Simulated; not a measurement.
Surface energy of the (100) surface of fluorite-type NiSi2 in its 1x1 cell (cut with top plane Ni, bottom plane 2 Si), outermost plane spacing 1.36 Å in the ideal cut, worked from total energies, which count from the potentials' own zero.

Computed with RPBE, at the PBE geometry (plane waves to 420 eV, PAW).

Set-up: 12 atoms, Ni4Si8, 9.5 Å thick at the start (thin: gaps and levels are the slab's own); mesh 10x10x1; 0.1 eV smearing; dipole correction on; single point; on the structure that PBE left under its start's symmetry; no spin (magnetic order not tried), no spin-orbit, no U.

```json
[
 {"quantity": "slab, Ni4Si8", "value": "-28491.3673 eV"},
 {"quantity": "bulk cell, NiSi2, on the slab's in-plane mesh", "value": "-7123.4834 eV"},
 {"quantity": "area of one face", "value": "14.825 Å²"}
]
```

Question: What surface energy follows, as the mean over the slab's two faces?

Answer: the slab holds N = 4 bulk cells, so E(slab) − N·E(bulk) = 2.566 eV. Divided by 2A = 29.65 Å² this is 86.5 meV/Å², and with 1 eV/Å² = 16.02 J/m², γ = 1.39 J/m².
